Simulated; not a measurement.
A run: WSe2 with a change (tensor shear ε_xz = +2.00 %); the program, PBEsol-D3(BJ), PAW, cutoff 420 eV, no spin-orbit coupling.

Input:

Input:
```yaml
crystal:
  lattice:
    - [3.2304921827, 0, 0.0646098437]
    - [-1.6152460914, 2.797688297, -0.0323049218]
    - [0.2482215002, 0, 12.411075011]
  atoms:
    - { symbol: W, position: [0.6666666667, 0.3333333333, 0.75] }
    - { symbol: W, position: [0.3333333333, 0.6666666667, 0.25] }
    - { symbol: Se, position: [0.6666666667, 0.3333333333, 0.3854472202] }
    - { symbol: Se, position: [0.3333333333, 0.6666666667, 0.8854472202] }
    - { symbol: Se, position: [0.3333333333, 0.6666666667, 0.6145527798] }
    - { symbol: Se, position: [0.6666666667, 0.3333333333, 0.1145527798] }
basis: { ecutwfc: 420, ecutrho_ratio: 4, xc_grid: 2, fft_grid_basis: typed }
kpoints: { mp_grid: { grid: [12, 12, 3] } }
hamiltonian:
  xc: pbesol
  dispersion: d3bj
  pseudopotentials: { kind: paw }
scf: { occupations: { method: fermi_dirac, width: 0.05 }, convergence: { dr2_threshold: 0.0000000006 } }
relax: { f_tol: 0.005, max_steps: 50 }
output: { forces: true, stress: true }
checkpoint: { write: state.ck, write_every: 1000 }
```

Output (explanatory and most iteration lines left out):

```
Relaxation: its limit of steps is 50 (relax.max_steps)
Pseudopotential: W, paw, valence charge 14
Pseudopotential: Se, paw, valence charge 16
Crystal: 6 atoms, lattice volume = 112.125 Å³
Basis set: ecut = 420 eV, 2233 PW (Γ), exchange–correlation on 48×48×180 points (8 copies of the dense FFT grid, shifted against one another)
Bands: 56, of which v1, the nominal top of the filled ones, is band 46 counted from 1 (45 counted from 0)
Symmetry: 4 space group operations
Space group: C2/c (ITA 15), of the structure as read, at distance tolerance 4.8e-5 Å
k-points: 121 of 432
Functional: x = pbesol(κ = 0.804, μ = 0.12345679012345678), c = pbesol(β = 0.046)
SCF iter   1: F=—  HF=-42216.188626 eV  |F-HF|=—  |Δ(HF+E_count)|=         —  Δρ=4.90e-3  dr2=1.12e-2  ethr=1.77e-3  ⟨swp⟩=6.1  Hψ=24122  notcnv=0  defer=4
SCF iter   2: F=—  HF=-42216.192369 eV  |F-HF|=—  |Δ(HF+E_count)|=   3.74e-3  Δρ=2.81e-3  dr2=3.72e-3  ethr=1.22e-5  ⟨swp⟩=3.0  Hψ=13694  notcnv=0  defer=37
SCF 1 converged in 9 iterations: F = -42216.194692 eV  dr2 = 4.22e-11
relax step   1: F+E_penalty+E_count = -42216.19469152 eV  Δ(F+E_penalty+E_count) = +0.000e0 eV  max|allowed force component| = 5.629e-1 eV/Å  Δτ_max = 0.0000 Å  (9 SCF iters, accepted)
Crystal: 6 atoms, lattice volume = 112.125 Å³
SCF iter   1: F=—  HF=-42216.248606 eV  |F-HF|=—  |Δ(HF+E_count)|=         —  Δρ=6.28e-3  dr2=2.52e-2  ethr=2.76e-5  ⟨swp⟩=1.4  Hψ=22344  notcnv=0  defer=263
SCF iter   2: F=—  HF=-42216.243777 eV  |F-HF|=—  |Δ(HF+E_count)|=   4.83e-3  Δρ=3.54e-3  dr2=8.20e-3  ethr=2.74e-5  ⟨swp⟩=1.0  Hψ=6484  notcnv=0  defer=263
SCF 2 converged in 8 iterations: F = -42216.241984 eV  dr2 = 3.62e-10
relax step   2: F+E_penalty+E_count = -42216.24198426 eV  Δ(F+E_penalty+E_count) = -4.729e-2 eV  max|allowed force component| = 3.100e-1 eV/Å  Δτ_max = 0.1012 Å  (8 SCF iters, accepted)
Crystal: 6 atoms, lattice volume = 112.125 Å³
SCF iter   1: F=—  HF=-42216.264046 eV  |F-HF|=—  |Δ(HF+E_count)|=         —  Δρ=2.15e-3  dr2=3.08e-3  ethr=3.21e-5  ⟨swp⟩=4.1  Hψ=15603  notcnv=0  defer=298
SCF iter   2: F=—  HF=-42216.263426 eV  |F-HF|=—  |Δ(HF+E_count)|=   6.20e-4  Δρ=1.21e-3  dr2=9.87e-4  ethr=3.34e-6  ⟨swp⟩=1.0  Hψ=7865  notcnv=0  defer=298
SCF 3 converged in 8 iterations: F = -42216.263204 eV  dr2 = 2.53e-10
relax step   3: F+E_penalty+E_count = -42216.26320440 eV  Δ(F+E_penalty+E_count) = -2.122e-2 eV  max|allowed force component| = 3.085e-2 eV/Å  Δτ_max = 0.0348 Å  (8 SCF iters, accepted)
Crystal: 6 atoms, lattice volume = 112.125 Å³
SCF iter   1: F=—  HF=-42216.263132 eV  |F-HF|=—  |Δ(HF+E_count)|=         —  Δρ=1.72e-3  dr2=1.35e-3  ethr=1.75e-5  ⟨swp⟩=3.7  Hψ=14633  notcnv=0  defer=296
SCF iter   2: F=—  HF=-42216.262991 eV  |F-HF|=—  |Δ(HF+E_count)|=   1.41e-4  Δρ=9.76e-4  dr2=4.53e-4  ethr=1.47e-6  ⟨swp⟩=1.0  Hψ=7865  notcnv=0  defer=296
SCF 4 converged in 8 iterations: F = -42216.262942 eV  dr2 = 4.06e-11
relax step   4: F+E_penalty+E_count = -42216.26294176 eV  Δ(F+E_penalty+E_count) = +2.626e-4 eV  max|allowed force component| = 1.313e-2 eV/Å  Δτ_max = 0.0220 Å  (8 SCF iters, rejected (line search))
Crystal: 6 atoms, lattice volume = 112.125 Å³
SCF iter   1: F=—  HF=-42216.263482 eV  |F-HF|=—  |Δ(HF+E_count)|=         —  Δρ=1.39e-3  dr2=8.76e-4  ethr=9.88e-6  ⟨swp⟩=3.1  Hψ=14123  notcnv=0  defer=298
SCF iter   2: F=—  HF=-42216.263393 eV  |F-HF|=—  |Δ(HF+E_count)|=   8.90e-5  Δρ=7.90e-4  dr2=2.96e-4  ethr=9.53e-7  ⟨swp⟩=1.0  Hψ=7865  notcnv=0  defer=298
SCF 5 converged in 8 iterations: F = -42216.263362 eV  dr2 = 2.04e-11
relax step   5: F+E_penalty+E_count = -42216.26336210 eV  Δ(F+E_penalty+E_count) = -1.577e-4 eV  max|allowed force component| = 1.803e-3 eV/Å  Δτ_max = 0.0045 Å  (8 SCF iters, accepted)
SCF converged after 8 iterations
Free energy (F): -42216.263362 eV
Internal energy: -42216.263350 eV  (E = F + TS)
E sigma→0 (E₀):  -42216.263356 eV
Entropy (-TS):   -0.000012 eV (-0.002 meV/atom)
Fermi energy:    14.738250 eV
  E_disp       = -2.862895  (pairwise vdW)
--- Forces (eV/Å), atoms counted from 1 ---
  atom   1  W     -0.00000000     0.00023088     0.00000000
  atom   2  W      0.00000000    -0.00023088    -0.00000000
  atom   3  Se    -0.00015318     0.00086446     0.00180321
  atom   4  Se    -0.00015318    -0.00086446     0.00180321
  atom   5  Se     0.00015318    -0.00086446    -0.00180321
  atom   6  Se     0.00015318     0.00086446    -0.00180321
--- Stress (GPa, compression-positive) ---
        0.084595       0.000000      -1.399143
        0.000000       0.195050      -0.000000
       -1.399143      -0.000000       0.397267
  P = ⅓ Tr σ = 0.2256 GPa (2.256 kbar)
--- Relaxed structure (5 steps of the walk, 4 accepted, 0 SCFs on fresh bases) ---
  atoms:
    - { symbol: W, position: [0.6706023815978234, 0.3412047631956469, 0.75] }
    - { symbol: W, position: [0.3293976184021766, 0.6587952368043533, 0.25000000000000006] }
    - { symbol: Se, position: [0.6438006094868741, 0.32534335365250244, 0.3854160527599446] }
    - { symbol: Se, position: [0.31845725583437157, 0.6746566463474977, 0.8854160527599446] }
    - { symbol: Se, position: [0.356199390513126, 0.6746566463474976, 0.6145839472400556] }
    - { symbol: Se, position: [0.6815427441656284, 0.32534335365250244, 0.11458394724005547] }
```

With W present, leaving out spin-orbit coupling can change the band edges. The cells carry an imposed strain or load. No phonon test of stability was made. The cell was made from WSe$_{2}$ (space group P6_3/mmc, No. 194; layered, stacked along the Cartesian z axis) by this change: tensor shear ε_xz = +2.00 %.
